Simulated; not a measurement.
Start of a relaxation of GaN/ZnO (001) superlattice on GaN, mixed-anion interfaces in a 1x2 pattern (GaN and ZnO held in this type, which need not be the stable form):

```yaml
crystal:
  lattice:
    - [3.21633, 0.00000, 0.00000]
    - [0.00000, 6.43267, 0.00000]
    - [0.00000, 0.00000, 27.69904]
  atoms:
    - { symbol: O, position: [0.50000, 0.00000, 0.00000] }
    - { symbol: N, position: [0.50000, 0.50000, 0.00000] }
    - { symbol: Ga, position: [0.50000, 0.25000, 0.04105] }
    - { symbol: Ga, position: [0.50000, 0.75000, 0.04105] }
    - { symbol: N, position: [0.00000, 0.25000, 0.08211] }
    - { symbol: N, position: [0.00000, 0.75000, 0.08211] }
    - { symbol: Ga, position: [0.00000, 0.00000, 0.12316] }
    - { symbol: Ga, position: [0.00000, 0.50000, 0.12316] }
    - { symbol: N, position: [0.50000, 0.00000, 0.16421] }
    - { symbol: N, position: [0.50000, 0.50000, 0.16421] }
    - { symbol: Ga, position: [0.50000, 0.25000, 0.20527] }
    - { symbol: Ga, position: [0.50000, 0.75000, 0.20527] }
    - { symbol: N, position: [0.00000, 0.25000, 0.24632] }
    - { symbol: N, position: [0.00000, 0.75000, 0.24632] }
    - { symbol: Ga, position: [0.00000, 0.00000, 0.28737] }
    - { symbol: Ga, position: [0.00000, 0.50000, 0.28737] }
    - { symbol: N, position: [0.50000, 0.00000, 0.32843] }
    - { symbol: N, position: [0.50000, 0.50000, 0.32843] }
    - { symbol: Ga, position: [0.50000, 0.25000, 0.36948] }
    - { symbol: Ga, position: [0.50000, 0.75000, 0.36948] }
    - { symbol: N, position: [0.00000, 0.25000, 0.41053] }
    - { symbol: N, position: [0.00000, 0.75000, 0.41053] }
    - { symbol: Ga, position: [0.00000, 0.00000, 0.45158] }
    - { symbol: Ga, position: [0.00000, 0.50000, 0.45158] }
    - { symbol: O, position: [0.50000, 0.00000, 0.49264] }
    - { symbol: N, position: [0.50000, 0.50000, 0.49264] }
    - { symbol: Zn, position: [0.50000, 0.25000, 0.53492] }
    - { symbol: Zn, position: [0.50000, 0.75000, 0.53492] }
    - { symbol: O, position: [0.00000, 0.25000, 0.57720] }
    - { symbol: O, position: [0.00000, 0.75000, 0.57720] }
    - { symbol: Zn, position: [0.00000, 0.00000, 0.61948] }
    - { symbol: Zn, position: [0.00000, 0.50000, 0.61948] }
    - { symbol: O, position: [0.50000, 0.00000, 0.66176] }
    - { symbol: O, position: [0.50000, 0.50000, 0.66176] }
    - { symbol: Zn, position: [0.50000, 0.25000, 0.70404] }
    - { symbol: Zn, position: [0.50000, 0.75000, 0.70404] }
    - { symbol: O, position: [0.00000, 0.25000, 0.74632] }
    - { symbol: O, position: [0.00000, 0.75000, 0.74632] }
    - { symbol: Zn, position: [0.00000, 0.00000, 0.78860] }
    - { symbol: Zn, position: [0.00000, 0.50000, 0.78860] }
    - { symbol: O, position: [0.50000, 0.00000, 0.83088] }
    - { symbol: O, position: [0.50000, 0.50000, 0.83088] }
    - { symbol: Zn, position: [0.50000, 0.25000, 0.87316] }
    - { symbol: Zn, position: [0.50000, 0.75000, 0.87316] }
    - { symbol: O, position: [0.00000, 0.25000, 0.91544] }
    - { symbol: O, position: [0.00000, 0.75000, 0.91544] }
    - { symbol: Zn, position: [0.00000, 0.00000, 0.95772] }
    - { symbol: Zn, position: [0.00000, 0.50000, 0.95772] }
```

Computed with PBE (plane waves to 420 eV, PAW). No spin–orbit coupling. Its k-point mesh 7×4×1, Fermi–Dirac width 0.01 eV.

Held fixed: cell quantities a, b, angles; free forces relaxed under 0.025 eV/Å.

Task: What does it relax into, and how much energy is released?

Result: The energy falls by 0.484 eV, and the end has space group Pmm2, which the start had and the run cannot lower.

```yaml
crystal:
  lattice:
    - [3.21633, 0.00000, 0.00000]
    - [0.00000, 6.43267, 0.00000]
    - [0.00000, 0.00000, 27.84453]
  atoms:
    - { symbol: O, position: [0.50000, 0.00000, 0.00366] }
    - { symbol: N, position: [0.50000, 0.50000, 0.00186] }
    - { symbol: Ga, position: [0.50000, 0.26038, 0.04226] }
    - { symbol: Ga, position: [0.50000, 0.73962, 0.04226] }
    - { symbol: N, position: [0.00000, 0.24730, 0.08290] }
    - { symbol: N, position: [0.00000, 0.75270, 0.08290] }
    - { symbol: Ga, position: [0.00000, 0.00000, 0.12394] }
    - { symbol: Ga, position: [0.00000, 0.50000, 0.12354] }
    - { symbol: N, position: [0.50000, 0.00000, 0.16480] }
    - { symbol: N, position: [0.50000, 0.50000, 0.16431] }
    - { symbol: Ga, position: [0.50000, 0.25014, 0.20540] }
    - { symbol: Ga, position: [0.50000, 0.74986, 0.20540] }
    - { symbol: N, position: [0.00000, 0.25055, 0.24620] }
    - { symbol: N, position: [0.00000, 0.74945, 0.24620] }
    - { symbol: Ga, position: [0.00000, 0.00000, 0.28696] }
    - { symbol: Ga, position: [0.00000, 0.50000, 0.28716] }
    - { symbol: N, position: [0.50000, 0.00000, 0.32764] }
    - { symbol: N, position: [0.50000, 0.50000, 0.32807] }
    - { symbol: Ga, position: [0.50000, 0.24983, 0.36873] }
    - { symbol: Ga, position: [0.50000, 0.75017, 0.36873] }
    - { symbol: N, position: [0.00000, 0.24936, 0.40948] }
    - { symbol: N, position: [0.00000, 0.75064, 0.40948] }
    - { symbol: Ga, position: [0.00000, 0.00000, 0.44855] }
    - { symbol: Ga, position: [0.00000, 0.50000, 0.45199] }
    - { symbol: O, position: [0.50000, 0.00000, 0.48867] }
    - { symbol: N, position: [0.50000, 0.50000, 0.48966] }
    - { symbol: Zn, position: [0.50000, 0.26536, 0.53458] }
    - { symbol: Zn, position: [0.50000, 0.73464, 0.53458] }
    - { symbol: O, position: [0.00000, 0.24607, 0.57690] }
    - { symbol: O, position: [0.00000, 0.75393, 0.57690] }
    - { symbol: Zn, position: [0.00000, 0.00000, 0.61992] }
    - { symbol: Zn, position: [0.00000, 0.50000, 0.61891] }
    - { symbol: O, position: [0.50000, 0.00000, 0.66221] }
    - { symbol: O, position: [0.50000, 0.50000, 0.66122] }
    - { symbol: Zn, position: [0.50000, 0.25081, 0.70413] }
    - { symbol: Zn, position: [0.50000, 0.74919, 0.70413] }
    - { symbol: O, position: [0.00000, 0.25080, 0.74646] }
    - { symbol: O, position: [0.00000, 0.74920, 0.74646] }
    - { symbol: Zn, position: [0.00000, 0.00000, 0.78868] }
    - { symbol: Zn, position: [0.00000, 0.50000, 0.78899] }
    - { symbol: O, position: [0.50000, 0.00000, 0.83095] }
    - { symbol: O, position: [0.50000, 0.50000, 0.83142] }
    - { symbol: Zn, position: [0.50000, 0.24986, 0.87353] }
    - { symbol: Zn, position: [0.50000, 0.75014, 0.87353] }
    - { symbol: O, position: [0.00000, 0.24810, 0.91593] }
    - { symbol: O, position: [0.00000, 0.75190, 0.91593] }
    - { symbol: Zn, position: [0.00000, 0.00000, 0.95678] }
    - { symbol: Zn, position: [0.00000, 0.50000, 0.96037] }
```
